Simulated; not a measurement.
## Ga2O3, element substitutions

Start from Ga₂O₃ in the corundum structure (space group R-3c, No. 167).

```xyz
10
Lattice="2.4923 1.4389 4.4805 -2.4923 1.4389 4.4805 0.0000 -2.8779 4.4805" Properties=species:S:1:pos:R:3 pbc="T T T"
Ga     0.0000     0.0000     4.7771
Ga     0.0000     0.0000     1.9437
Ga     0.0000     0.0000     8.6645
Ga     0.0000     0.0000    11.4979
O     -0.9789     1.4389     7.8410
O     -0.7567    -1.5672     7.8410
O      1.7356     0.1282     7.8410
O      0.9789    -1.4389     5.6007
O      0.7567     1.5672     5.6007
O     -1.7356    -0.1282     5.6007
```

Each row replaces one element on all its sites; cell and atoms are relaxed.

The values are results of r2SCAN (PAW; 500 eV plane waves; scalar-relativistic without spin-orbit coupling), not measurements.

Before the change:

The volume per atom comes out as 9.64 Å³.

Q: The aim is a volume per atom between 10.75 Å³ and 11.69 Å³. Which of these changes reaches it?
(A) O → C
(B) Ga → Ag
(C) O → F

A: A, O → C. It gives 11.19 Å³; Ga → Ag gives 12.38 Å³; O → F gives 14.36 Å³. Changes not listed may reach it too

Stability against distortions was not tested. As relaxed here, Ag2O3, Ga2F3 and Ga2C3 are hypothetical phases, not in the database extracts checked. No Hubbard U is applied, and correlation can decide whether such a compound is a metal. All final runs are without spin polarisation. An odd electron count without spin: Ga2F3. Ga2F3 (to R-3m) and Ga2C3 changed shape or symmetry markedly on relaxing and may have left the parent's structure type.
